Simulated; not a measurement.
Si under load (space group R-3m), r2SCAN with spin-orbit coupling, rigid bands. Condition of this run: uniaxial stress along [111] of -1 GPa (compression positive) (the target of the relaxation). Band gap 0.74 eV, N_c = 3.10e19 cm⁻³ and N_v = 1.34e19 cm⁻³ at 300 K, conductivity masses of 0.283 mₑ (electrons) and 0.342 mₑ (holes). Take k_BT = 0.02585 eV.

### Question
A film of it is 5 nm thick. Estimate the confinement energies in an infinite well.

### Answer
ħ²π²/(2m t²) = 0.376 eV·nm²/(m/mₑ × t²) gives 53.1 meV for electrons and 44.0 meV for holes, so the gap would widen to about 0.84 eV. Finite barriers and nonparabolic bands lower this, and with several valleys or bands the heaviest mass along the normal sets the lowest level, not this average.

### Question
What thermal injection velocity √(2k_BT/πm) limits a ballistic channel?

### Answer
1.01e7 cm/s for electrons and 9.20e6 cm/s for holes, a ratio of √(m_h/m_e) = 1.10, for dilute carriers.

### Question
What built-in voltage has an abrupt junction with N_A = 1e17 and N_D = 1e17 cm⁻³, all dopants ionised?

### Answer
V_bi = E_g/e − (k_BT/e) ln(N_c N_v/(N_A N_D)) = 0.74 − 0.02585 × 10.63 = 0.47 V, for the computed gap.

Rigid bands with the computed gap; masses take one relaxation time for all states.
